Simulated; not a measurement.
## GaAgSe2, carrier doping

The parent structure is GaAgSe2 in the chalcopyrite structure (space group I-42d, No. 122; a = 5.917 Å, c = 11.103 Å).

Carriers are added at fixed cell with a uniform background; the Fermi–Dirac width is that of 300 K.

The values are results of PBEsol (PAW; 420 eV plane waves; no SOC), not measurements.

Notes on the quantities. Fermi level from band edge: Fermi level relative to the doped band's edge (positive inside the band; to 0.05 eV).

```json
[
 {"variant": "undoped", "gap between the host's bands": "0.23 eV", "Fermi level from band edge": "–", "largest internal atomic displacement": "–"},
 {"variant": "electrons 2.0×10^21 cm⁻³", "gap between the host's bands": "0.18 eV", "Fermi level from band edge": "+1.40 eV", "largest internal atomic displacement": "0.012 Å"},
 {"variant": "holes 2.0×10^21 cm⁻³", "gap between the host's bands": "0.24 eV", "Fermi level from band edge": "+0.30 eV", "largest internal atomic displacement": "0.017 Å"},
 {"variant": "holes 7.0×10^21 cm⁻³", "gap between the host's bands": "0.30 eV", "Fermi level from band edge": "+0.55 eV", "largest internal atomic displacement": "0.047 Å"}
]
```

Charged cell with a jellium background: band edges are those of the host's band count, energies are not comparable with the neutral cell, and many-body gap narrowing is missing. No phonon test of stability was made. The zero or small gap of GaAgSe2 can change with the level of theory.
